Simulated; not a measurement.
## MgTe, response to strain

Take MgTe in the wurtzite structure (space group P6_3mc, No. 186) as the base.

```
CELL_PARAMETERS angstrom
      4.56143     0.00000     0.00000
     -2.28071     3.95031     0.00000
      0.00000     0.00000     7.41192
ATOMIC_POSITIONS crystal
  Mg 0.33333 0.66667 0.99959
  Mg 0.66667 0.33333 0.49959
  Te 0.33333 0.66667 0.37641
  Te 0.66667 0.33333 0.87641
```

Cartesian axes are those of the cell as printed.

Strains are applied to the cell and any free atomic positions relax.

The values are results of PBEsol (plane waves to 420 eV, PAW, without spin-orbit coupling), not measurements.

Notes on the quantities. energy relative to the base: free energy F.

```json
[
 {"case": "base", "volume per atom": "33.39 Å³", "band gap": "2.39 eV", "energy relative to the base": "0 meV/atom"},
 {"case": "uniaxial strain ε_zz = −3.00 %", "volume per atom": "32.39 Å³", "band gap": "2.40 eV", "energy relative to the base": "?"},
 {"case": "uniaxial strain ε_zz = −2.40 %", "volume per atom": "32.59 Å³", "band gap": "2.40 eV", "energy relative to the base": "+3.3 meV/atom"},
 {"case": "uniaxial strain ε_zz = −1.80 %", "volume per atom": "32.79 Å³", "band gap": "2.40 eV", "energy relative to the base": "?"},
 {"case": "uniaxial strain ε_zz = −1.20 %", "volume per atom": "32.99 Å³", "band gap": "2.39 eV", "energy relative to the base": "?"},
 {"case": "uniaxial strain ε_zz = −0.60 %", "volume per atom": "33.19 Å³", "band gap": "2.39 eV", "energy relative to the base": "+0.2 meV/atom"}
]
```

Task: Fill in the withheld entries from the trend.

Result: 
- uniaxial strain ε_zz = −3.00 %, energy relative to the base: +5.2 meV/atom
- uniaxial strain ε_zz = −1.80 %, energy relative to the base: +1.9 meV/atom
- uniaxial strain ε_zz = −1.20 %, energy relative to the base: +0.8 meV/atom

Spin-orbit coupling, missing from the scalar runs, can matter with Te. No phonon test of stability was made.

The program is a quantum-chemistry and plane-wave code.
